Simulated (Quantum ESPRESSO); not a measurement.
**Short convergence ladders for NiAl (Pm-3m, 2 atoms in the cell)**

```yaml
crystal:
  lattice:
    - [2.88133, 0.00000, 0.00000]
    - [0.00000, 2.88133, 0.00000]
    - [0.00000, 0.00000, 2.88133]
  atoms:
    - { symbol: Al, position: [0.50000, 0.50000, 0.50000] }
    - { symbol: Ni, position: [0.00000, 0.00000, 0.00000] }
```

Base method: LDA (PZ), GBRV 1.5 ultrasoft (LDA) pseudopotentials (plane waves; Quantum ESPRESSO).

Base settings: ecutwfc = 50 Ry; ecutrho = 400 Ry; occupations = smearing; smearing = fd; degauss = 0.0073499 Ry; potentials = {Al: al_lda_v1.uspp.F.UPF, Ni: ni_lda_v1.4.uspp.F.UPF}; K_POINTS = automatic 11 11 11 0 0 0; conv_thr = 1e-10 Ry.

Core times come from one kind of shared machine, to one figure; runs under 30 s give none.

**Zone-centre phonons against the cutoff**

In this ladder: ph.x.tr2_ph = 1e-14; ph.x.fildyn = dyn.G; dynmat.x.fildyn = dyn.G; dynmat.x.asr = crystal. Moved along: ecutrho.

The mesh stays at the base's, so the ladder's end is converged at best in this setting alone.

Frequencies are those of the unrelaxed cell, without the LO-TO term of polar crystals.

Only quantities that move along the ladder and can be compared are tabulated.

```csv
ecutwfc,highest zone-centre frequency (cm⁻¹)
25 Ry,281.6
30 Ry,276.9
35 Ry,277.3
42 Ry,277.2
50 Ry,277.4
60 Ry,277.5
75 Ry,277.3
```

Coarsest ecutwfc that holds the highest zone-centre frequency within 1 cm⁻¹ of the last step, with all finer ones: 30 Ry; the step before is off by 4.3 cm⁻¹.

**Zone-centre phonons against the mesh**

In this ladder: ph.x.tr2_ph = 1e-14; ph.x.fildyn = dyn.G; dynmat.x.fildyn = dyn.G; dynmat.x.asr = crystal.

Frequencies are those of the unrelaxed cell, without the LO-TO term of polar crystals.

Only quantities that move along the ladder and can be compared are tabulated.

| K_POINTS | highest zone-centre frequency (cm⁻¹) | core time / last (rough) |
|---|---|---|
| automatic 3 3 3 0 0 0 | 285.5 | 0.08 |
| automatic 4 4 4 0 0 0 | 272.7 | 0.1 |
| automatic 5 5 5 0 0 0 | 277.1 | 0.1 |
| automatic 6 6 6 0 0 0 | 277.7 | 0.2 |
| automatic 7 7 7 0 0 0 | 276.4 | 0.1 |
| automatic 17 17 17 0 0 0 | 277.2 | 1 |

Coarsest K_POINTS that holds the highest zone-centre frequency within 2 cm⁻¹ of the last step, with all finer ones: automatic 5 5 5 0 0 0, at about 0.1 of the last step's time; the step before is off by 4.5 cm⁻¹.

**Zone-centre phonons against the SCF threshold**

In this ladder: ph.x.tr2_ph = 1e-14; ph.x.fildyn = dyn.G; dynmat.x.fildyn = dyn.G; dynmat.x.asr = crystal.

The mesh stays at the base's, so the ladder's end is converged at best in this setting alone.

Frequencies are those of the unrelaxed cell, without the LO-TO term of polar crystals.

Only quantities that move along the ladder and can be compared are tabulated.

```tsv
conv_thr	highest zone-centre frequency (cm⁻¹)	core time / last (rough)
7.3e-05 Ry	0.0	1
7.3e-07 Ry	269.9	0.8
7.3e-09 Ry	277.7	1.0
7.3e-11 Ry	277.4	1
7.3e-13 Ry	277.4	1
```

Coarsest conv_thr that holds the highest zone-centre frequency within 2 cm⁻¹ of the last step, with all finer ones: 7.3e-09 Ry; the step before is off by 7.5 cm⁻¹. At 7.3e-05 Ry no optical mode came out with a positive frequency, so the 0.0 is that of the acoustic modes: an artefact of the loose threshold, not a soft mode of NiAl.

On the base run: the starting cell has typed, rounded lattice constants, without a prior relaxation at this level. Its lattice was rescaled by up to half a per cent. Spin polarisation is off. In the base run, with a pressure of about -8 GPa the cell is away from its equilibrium volume at this level.
